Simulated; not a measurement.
# A short convergence ladder for SnSeS (P3m1, 3 atoms in the cell)

```xyz
3
Lattice="3.7790 0.0000 0.0000 -1.8895 3.2727 0.0000 0.0000 0.0000 6.3959" Properties=species:S:1:pos:R:3 pbc="T T T"
Sn     0.0000     2.1818     0.0489
Se     0.0000     0.0000     4.8462
S      1.8895     1.0909     1.5007
```

Base method: LDA (PW92), default PAW files made with PBE (plane waves).

Base settings: basis.ecutwfc = 420 eV; kpoints.mp_grid.grid = 8 8 4; hamiltonian.xc = lda; hamiltonian.pseudopotentials = {kind: paw} (the program's default PAW files); scf.occupations.method = fixed.

**The force threshold of a relaxation**

On SnSeS (P3m1, 3 atoms in the cell): one atom moved by 0.15 angstrom.

In this ladder: relax = atoms.

The mesh stays at the base's, so the ladder's end is converged at best in this setting alone.

Only quantities that move along the ladder and can be compared are tabulated.

```csv
relax.f_tol,free energy less the last step's (meV/atom),largest force left (eV/Å),relaxation steps
0.2 eV/Å,0.18,0.1285,3
0.05 eV/Å,0.00,0.0180,4
0.02 eV/Å,0.00,0.0180,5
0.001 eV/Å,0.00,0.0001,7
```

Coarsest relax.f_tol that holds the free energy within 0.05 meV/atom of the last step, with all finer ones: 0.05 eV/Å; the step before is off by 0.18 meV/atom.

The largest force left is what the threshold itself limits: in each run it ends below relax.f_tol.

On the base run: the starting cell comes from a database of computed structures (which also holds hypothetical and non-ambient phases and stackings), without a prior relaxation at this level. Its lattice was rescaled by up to half a per cent. In the base run, with a pressure of about -3 GPa the cell is away from its equilibrium volume at this level.

Keys are those of the program.
